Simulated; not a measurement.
Functionals compared on OH on the 1x1 (111) surface of fluorite (cut with top plane F), one in a 2x2 cell, started at the site 'top Ca', in the program (plane waves, PAW). The structure was relaxed with PBE; the other rows are single points on it, each with its references at the same level. Cutoff 420 eV (500 eV for r2SCAN). The points keep PBE's geometry, so the relaxation of a polaron and the settling of charge on one site are left out. All four functionals used the same 3x3x1 mesh.

Host crystal: fluorite, with a band gap (PBE, scalar-relativistic without spin-orbit coupling).

Model: 38-atom slab, 8.0 Å thick at the start under the adsorbate (thin: gaps and levels are those of this slab with OH on it, not of clean or bulk fluorite, whose PBE gap is 7.15 eV), 3x3x1 mesh, Fermi-Dirac 0.01 eV, dipole correction, 16 atoms held, the rest relaxed; no symmetry held; spin-polarised, ending with about 1.0 μB a cell; orders that need a larger cell were not tried, no spin-orbit, no U, no dispersion correction. It is one chosen start, not shown to be the lowest state of the adsorbate. These notes are the PBE run's. r2SCAN: The program's check for a lower electronic state was not made. HSE06: The program's check for a lower electronic state was not made. Adsorption energies are against H2O(g) − ½ H2(g). A negative adsorption energy means that the adsorbate is more stable on the surface than in its reference.

```csv
functional,adsorption energy (eV),gap of the slab on its k-mesh (eV),highest filled level below the top vacuum level (eV),magnetic moment of the cell (μB)
PBE,2.66,1.52,7.26,1.00
RPBE,2.67,1.62,7.18,1.00
r2SCAN,2.48,2.72,7.74,1.00
HSE06,2.72,4.44,8.79,1.00
```

The program is an electronic-structure code.
